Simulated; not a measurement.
Starting geometry of a relaxation of a model of amorphous Si28O56 on silicon (001), as an ab initio quench left it, thermal displacements included (the thermostat lags, so the frame can be far hotter than the set 300 K). It is a model cell: composition and starting density were chosen by hand.

```yaml
crystal:
  lattice:
    - [10.94000, 0.00000, 0.00000]
    - [0.00000, 10.94000, 0.00000]
    - [0.00000, 0.00000, 22.70506]
  atoms:
    - { symbol: Si, position: [0.13795, 0.15974, 0.00368] }
    - { symbol: Si, position: [0.32569, 0.36356, 0.99167] }
    - { symbol: Si, position: [0.10274, 0.62773, 0.00290] }
    - { symbol: Si, position: [0.34052, 0.81469, 0.00653] }
    - { symbol: Si, position: [0.65092, 0.12307, 0.01866] }
    - { symbol: Si, position: [0.89682, 0.41914, 0.02678] }
    - { symbol: Si, position: [0.59647, 0.59627, 0.00511] }
    - { symbol: Si, position: [0.89020, 0.86075, 0.02063] }
    - { symbol: Si, position: [0.01633, 0.25184, 0.07660] }
    - { symbol: Si, position: [0.26424, 0.99137, 0.05497] }
    - { symbol: Si, position: [0.00841, 0.73470, 0.07691] }
    - { symbol: Si, position: [0.25033, 0.50236, 0.06218] }
    - { symbol: Si, position: [0.49712, 0.23862, 0.06629] }
    - { symbol: Si, position: [0.76743, 0.98558, 0.07261] }
    - { symbol: Si, position: [0.49488, 0.75241, 0.07670] }
    - { symbol: Si, position: [0.73752, 0.50818, 0.07298] }
    - { symbol: Si, position: [0.12495, 0.37495, 0.13367] }
    - { symbol: Si, position: [0.37495, 0.12495, 0.13367] }
    - { symbol: Si, position: [0.12495, 0.87495, 0.13367] }
    - { symbol: Si, position: [0.37495, 0.62495, 0.13367] }
    - { symbol: Si, position: [0.62495, 0.37495, 0.13367] }
    - { symbol: Si, position: [0.87495, 0.12495, 0.13367] }
    - { symbol: Si, position: [0.62495, 0.87495, 0.13367] }
    - { symbol: Si, position: [0.87495, 0.62495, 0.13367] }
    - { symbol: Si, position: [0.00000, 0.00000, 0.19388] }
    - { symbol: Si, position: [0.25000, 0.25000, 0.19388] }
    - { symbol: Si, position: [0.00000, 0.50000, 0.19388] }
    - { symbol: Si, position: [0.25000, 0.75000, 0.19388] }
    - { symbol: Si, position: [0.50000, 0.00000, 0.19388] }
    - { symbol: Si, position: [0.75000, 0.25000, 0.19388] }
    - { symbol: Si, position: [0.50000, 0.50000, 0.19388] }
    - { symbol: Si, position: [0.75000, 0.75000, 0.19388] }
    - { symbol: Si, position: [0.12495, 0.12495, 0.25413] }
    - { symbol: Si, position: [0.37495, 0.37495, 0.25413] }
    - { symbol: Si, position: [0.12495, 0.62495, 0.25413] }
    - { symbol: Si, position: [0.37495, 0.87495, 0.25413] }
    - { symbol: Si, position: [0.62495, 0.12495, 0.25413] }
    - { symbol: Si, position: [0.87495, 0.37495, 0.25413] }
    - { symbol: Si, position: [0.62495, 0.62495, 0.25413] }
    - { symbol: Si, position: [0.87495, 0.87495, 0.25413] }
    - { symbol: Si, position: [0.00000, 0.25000, 0.31434] }
    - { symbol: Si, position: [0.25000, 0.00000, 0.31434] }
    - { symbol: Si, position: [0.00000, 0.75000, 0.31434] }
    - { symbol: Si, position: [0.25000, 0.50000, 0.31434] }
    - { symbol: Si, position: [0.50000, 0.25000, 0.31434] }
    - { symbol: Si, position: [0.75000, 0.00000, 0.31434] }
    - { symbol: Si, position: [0.50000, 0.75000, 0.31434] }
    - { symbol: Si, position: [0.75000, 0.50000, 0.31434] }
    - { symbol: Si, position: [0.13339, 0.34372, 0.37384] }
    - { symbol: Si, position: [0.36929, 0.12740, 0.37381] }
    - { symbol: Si, position: [0.11735, 0.88754, 0.37446] }
    - { symbol: Si, position: [0.36602, 0.63295, 0.37543] }
    - { symbol: Si, position: [0.61816, 0.39669, 0.37054] }
    - { symbol: Si, position: [0.86825, 0.15547, 0.37094] }
    - { symbol: Si, position: [0.64424, 0.85927, 0.37373] }
    - { symbol: Si, position: [0.87016, 0.62131, 0.38136] }
    - { symbol: Si, position: [0.00404, 0.03305, 0.42793] }
    - { symbol: Si, position: [0.20357, 0.18678, 0.43983] }
    - { symbol: Si, position: [0.96951, 0.45054, 0.42381] }
    - { symbol: Si, position: [0.23678, 0.74860, 0.44464] }
    - { symbol: Si, position: [0.52742, 0.02251, 0.42335] }
    - { symbol: Si, position: [0.74869, 0.28842, 0.43541] }
    - { symbol: Si, position: [0.54438, 0.58191, 0.41760] }
    - { symbol: Si, position: [0.72222, 0.72567, 0.44363] }
    - { symbol: Si, position: [0.90569, 0.00584, 0.84752] }
    - { symbol: Si, position: [0.18901, 0.31865, 0.80482] }
    - { symbol: Si, position: [0.53370, 0.48848, 0.91925] }
    - { symbol: Si, position: [0.39746, 0.53239, 0.80059] }
    - { symbol: Si, position: [0.50638, 0.91566, 0.94775] }
    - { symbol: Si, position: [0.79415, 0.52740, 0.68156] }
    - { symbol: Si, position: [0.03276, 0.50334, 0.74378] }
    - { symbol: Si, position: [0.28923, 0.14627, 0.70397] }
    - { symbol: Si, position: [0.95886, 0.79471, 0.93040] }
    - { symbol: Si, position: [0.50059, 0.57832, 0.70649] }
    - { symbol: Si, position: [0.59876, 0.17560, 0.49494] }
    - { symbol: Si, position: [0.17928, 0.73337, 0.77771] }
    - { symbol: Si, position: [0.42740, 0.67420, 0.53878] }
    - { symbol: Si, position: [0.61450, 0.03808, 0.83907] }
    - { symbol: Si, position: [0.73909, 0.74471, 0.97249] }
    - { symbol: Si, position: [0.37051, 0.51099, 0.59081] }
    - { symbol: Si, position: [0.84374, 0.79358, 0.63549] }
    - { symbol: Si, position: [0.10682, 0.55893, 0.52425] }
    - { symbol: Si, position: [0.99180, 0.17913, 0.88484] }
    - { symbol: Si, position: [0.90712, 0.01310, 0.70879] }
    - { symbol: Si, position: [0.55661, 0.80675, 0.64599] }
    - { symbol: Si, position: [0.42961, 0.28989, 0.50404] }
    - { symbol: Si, position: [0.08413, 0.13492, 0.62075] }
    - { symbol: Si, position: [0.46857, 0.03249, 0.71940] }
    - { symbol: Si, position: [0.93090, 0.97246, 0.55647] }
    - { symbol: Si, position: [0.73857, 0.13699, 0.62229] }
    - { symbol: Si, position: [0.98994, 0.41326, 0.61942] }
    - { symbol: Si, position: [0.71051, 0.26693, 0.90076] }
    - { symbol: O, position: [0.07451, 0.69712, 0.94089] }
    - { symbol: O, position: [0.77817, 0.09134, 0.69150] }
    - { symbol: O, position: [0.09197, 0.42571, 0.79796] }
    - { symbol: O, position: [0.06806, 0.47513, 0.47240] }
    - { symbol: O, position: [0.63779, 0.85583, 0.95254] }
    - { symbol: O, position: [0.88254, 0.50713, 0.74353] }
    - { symbol: O, position: [0.75598, 0.97702, 0.85306] }
    - { symbol: O, position: [0.92355, 0.96380, 0.48543] }
    - { symbol: O, position: [0.19728, 0.23633, 0.74195] }
    - { symbol: O, position: [0.89482, 0.86669, 0.69172] }
    - { symbol: O, position: [0.83660, 0.70880, 0.91281] }
    - { symbol: O, position: [0.50249, 0.59424, 0.49264] }
    - { symbol: O, position: [0.41921, 0.37810, 0.56158] }
    - { symbol: O, position: [0.86332, 0.35967, 0.46391] }
    - { symbol: O, position: [0.70220, 0.83506, 0.63998] }
    - { symbol: O, position: [0.85012, 0.65080, 0.64872] }
    - { symbol: O, position: [0.52863, 0.72262, 0.70570] }
    - { symbol: O, position: [0.39137, 0.52076, 0.66214] }
    - { symbol: O, position: [0.03697, 0.12626, 0.95244] }
    - { symbol: O, position: [0.44578, 0.17824, 0.70433] }
    - { symbol: O, position: [0.65252, 0.40135, 0.90347] }
    - { symbol: O, position: [0.06024, 0.05003, 0.56512] }
    - { symbol: O, position: [0.54149, 0.05759, 0.98334] }
    - { symbol: O, position: [0.04453, 0.27336, 0.60721] }
    - { symbol: O, position: [0.57258, 0.00809, 0.77240] }
    - { symbol: O, position: [0.64793, 0.52242, 0.69195] }
    - { symbol: O, position: [0.29341, 0.64058, 0.79703] }
    - { symbol: O, position: [0.98916, 0.89159, 0.87654] }
    - { symbol: O, position: [0.86842, 0.27996, 0.88196] }
    - { symbol: O, position: [0.82277, 0.05435, 0.58081] }
    - { symbol: O, position: [0.08940, 0.65169, 0.73458] }
    - { symbol: O, position: [0.23280, 0.14057, 0.63483] }
    - { symbol: O, position: [0.62961, 0.17737, 0.85506] }
    - { symbol: O, position: [0.07023, 0.44624, 0.67660] }
    - { symbol: O, position: [0.00143, 0.51166, 0.00247] }
    - { symbol: O, position: [0.84272, 0.41193, 0.63900] }
    - { symbol: O, position: [0.50934, 0.76568, 0.58156] }
    - { symbol: O, position: [0.31224, 0.01309, 0.73383] }
    - { symbol: O, position: [0.32158, 0.40274, 0.80904] }
    - { symbol: O, position: [0.51855, 0.37999, 0.08340] }
    - { symbol: O, position: [0.34521, 0.77006, 0.49413] }
    - { symbol: O, position: [0.23234, 0.52092, 0.55716] }
    - { symbol: O, position: [0.70854, 0.20553, 0.96243] }
    - { symbol: O, position: [0.12673, 0.69431, 0.49040] }
    - { symbol: O, position: [0.20699, 0.27190, 0.97176] }
    - { symbol: O, position: [0.93343, 0.82857, 0.58179] }
    - { symbol: O, position: [0.95480, 0.01283, 0.77526] }
    - { symbol: O, position: [0.99982, 0.52876, 0.56920] }
    - { symbol: O, position: [0.42860, 0.25330, 0.00365] }
    - { symbol: O, position: [0.01713, 0.07558, 0.67645] }
    - { symbol: O, position: [0.29034, 0.24042, 0.49570] }
    - { symbol: O, position: [0.50505, 0.95446, 0.87575] }
    - { symbol: O, position: [0.39308, 0.44544, 0.93612] }
    - { symbol: O, position: [0.12364, 0.23777, 0.85495] }
    - { symbol: O, position: [0.49280, 0.93985, 0.65794] }
    - { symbol: O, position: [0.49809, 0.53987, 0.85149] }
```

Computed with PBE, scalar-relativistic without spin-orbit coupling (plane waves to 420 eV, PAW). Sampling: the zone centre alone; Fermi-Dirac width 0.05 eV; no spin polarisation. The cell may change along c alone.

Cut-offs for bonds: Si-Si 2.60 Å, Si-O 1.90 Å, O-O 1.58 Å. Two cations that share two anions don't count as bonded, nor two that share one unless they lie closer than Si-Si 2.38 Å.

Question: What does the relaxation do?

Answer: The energy falls by 79 meV/atom in 16 steps, and the largest force component goes from 3.73 to 0.026 eV/Å. The calculation finished and met its thresholds. The volume changes by +0.5 %, to 2730.3 Å³ (the energy change holds a step of up to some meV/atom where a fresh plane-wave basis is taken at the new cell). Stress components of up to 0.8 GPa stay. Mean coordination at one set of cut-offs (metal atoms count anions alone where O, N, F or Cl are present; crystal and film together): Si 3.80 to 3.89, O 2.00 to 2.00. A later run seeded with moments lost them.

Question: Which 12 atoms move most, and how (Å, apart from the cell's own change and a common shift)?

Answer: 
```
atom     dx     dy     dz
----  -----  -----  -----
O97   -0.28  -0.54  -0.59
O132  -0.01  -0.58   0.56
O115   0.43  -0.41  -0.13
O123  -0.08   0.16   0.55
O100   0.50   0.17  -0.05
O142  -0.02   0.39   0.25
O98   -0.14   0.40   0.06
Si54   0.10  -0.40  -0.07
Si62   0.13  -0.31  -0.24
Si57   0.40   0.05  -0.07
O126  -0.08   0.38   0.12
O124  -0.05   0.33   0.24
```
